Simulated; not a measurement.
Starting structure for Cl on the 1x1 (0001) surface of hexagonal WC (cut with top plane W), one in a 2x1 cell, started at the site 'bridge W-W (span 2.9 Å)'.

Host crystal: hexagonal WC, a metal or without a clear band gap (PBE).

```
CELL_PARAMETERS angstrom
      5.84411     0.00000     0.00000
     -1.46103     2.53057     0.00000
      0.00000     0.00000    28.00000
ATOMIC_POSITIONS crystal
  W  0.00000 0.00000 0.34912
  W  0.50000 0.00000 0.34912
  C  0.33333 0.33333 0.39763
  C  0.83333 0.33333 0.39763
  W  0.00000 0.00000 0.44911
  W  0.50000 0.00000 0.44911
  C  0.33333 0.33333 0.50000
  C  0.83333 0.33333 0.50000
  W  0.00000 0.00000 0.55089
  W  0.50000 0.00000 0.55089
  C  0.33333 0.33333 0.60237
  C  0.83333 0.33333 0.60237
  W  0.00000 0.00000 0.65088
  W  0.50000 0.00000 0.65088
  Cl 0.50000 0.50000 0.73231
```

Computed with PBE (plane waves to 420 eV, PAW).

Set-up: 15 atoms, 8.4 Å thick at the start under the adsorbate (thin: gaps and levels are the slab's own); mesh 6x12x1; 0.1 eV smearing; dipole correction on; 6 atoms held, the rest relaxed; symmetry of the start imposed; no spin, no spin-orbit, no U, no dispersion correction. Held atoms (counted from 1): 1, 2, 3, 4, 5, 6.

Q: Which atoms move most when this structure relaxes, how far, and what energy is gained?

A: the energy falls by 0.78 eV. At the end it is bonded to 3 W. In PBE it is, or lies within 0.03 eV of, the lowest of the starts that converged. Moves over a fifth of the largest (Å, atoms counted from 1):

| atom | Δx | Δy | Δz |
|---|---|---|---|
| Cl15 | -0.74 | -0.43 | -0.47 |

Path of the relaxation:

| step | E − E_final (eV) | largest force component (eV/Å) |
|---|---|---|
| 1 | 0.784 | 2.102 |
| 2 | 0.511 | 0.361 |
| 4 | 0.472 | 0.240 |
| 5 | 0.374 | 0.507 |
| 7 | 0.059 | 0.410 |
| 8 | 0.020 | 0.436 |
| 10 | 0.000 | 0.032 |
| 11 | 0.000 | 0.011 |
